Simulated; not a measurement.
Amorphous cells of 8 compositions: the gap between the highest filled and lowest empty level at the zone centre, by PBE and by a single point of HSE06 on the same geometry (PBE, scalar-relativistic without spin-orbit coupling (plane waves to 420 eV, PAW); exact exchange cut at the cells' faces). The networks come from melt-quench runs on the CHGNet potential at compositions and starting densities chosen by hand, with anions pushed apart in the CHGNet dynamics, and DFT then relaxed them. The cells are small and were quenched far faster than real films, so single cells scatter. Defect or tail levels can set these gaps. The rows are the first to finish with both values and no moments.

```tsv
cell	PBE gap x (eV)	HSE06 gap y (eV)
A (In24O39Lu2, 6.91 g/cm3)	0.36	1.80
B (In24O38Zr, 6.45 g/cm3)	0.40	1.80
C (In24O37Sr, 6.45 g/cm3)	0.48	1.76
D (In24O39Ga2, 6.35 g/cm3)	0.51	1.99
E (In24O39W, 6.53 g/cm3)	0.61	1.99
F (In24O38Hf, 6.62 g/cm3)	0.68	withheld
G (Si24O49Ag2, 2.45 g/cm3)	2.73	4.14
H (Al40O60, 2.87 g/cm3)	3.34	5.03
```

Task: Fit a straight line through the 7 full rows and predict the withheld value for F (In24O38Hf, 6.62 g/cm3).

Result: Means: x = 1.204, y = 2.644. Slope = Σ(Δx Δy) / Σ(Δx²) = 10.25 / 9.609 = 1.07; the r.m.s. residual is 0.087. Prediction: 2.644 + 1.07 × (0.68 − 1.204) = 2.08. The run gave 2.06, 0.02 below the line.
